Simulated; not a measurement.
Ti on the 1x1 (110) surface of 3C silicon carbide (cut with top plane C + Si), one in a 2x2 cell, energies for each (54.3 Å²). Energies are against an atom of hcp Ti, without zero-point or thermal terms; each row is named by its start.

Host crystal: 3C silicon carbide, with a band gap (PBE, scalar-relativistic without spin-orbit coupling).

Computed with PBE (plane waves to 420 eV, PAW).

Set-up: 49 atoms, 7.7 Å thick at the start under the adsorbate (thin: gaps and levels are the slab's own); mesh 3x3x1; 0.01 eV smearing; dipole correction on; 24 atoms held, the rest relaxed; each run with such symmetry as its start has; spin-polarised, no spin-orbit, no U, no dispersion correction.

A negative adsorption energy means that the adsorbate is more stable on the surface than in its reference. Starts that drift may end in the same place. Heights count from the host atoms within 0.3 Å of the top one. Moments of ungapped slabs depend on the mesh.

```
starting site             E_ads (eV)  height (Å)  nearest host atom (Å)   bonded to  change of the vacuum step (eV)  lateral drift (Å)  moment (μB)
------------------------  ----------  ----------  ---------------------  ----------  ------------------------------  -----------------  -----------
top C                           1.10        1.73                 C 1.89    C + 2 Si                           -2.37                0.9          0.0
top Si                         -0.01        0.59                 C 2.02  3 C + 4 Si                           -1.32                2.0          0.2
over Si at depth 1.5 Å          0.93        1.16                 C 2.20  2 C + 3 Si                           -1.37                0.9          1.8
over C at depth 1.5 Å          -0.01        0.59                 C 2.02  3 C + 4 Si                           -1.31                1.0          0.2
hollow beside Si               -0.01        0.59                 C 2.02  3 C + 4 Si                           -1.32                1.2          0.2
hollow C-C-Si-Si               -0.01        0.59                 C 2.02  3 C + 4 Si                           -1.32                0.3          0.2
bridge C-Si (span 3.9 Å)        0.91        1.12                 C 2.21  2 C + 3 Si                           -1.36                0.8          1.8
```
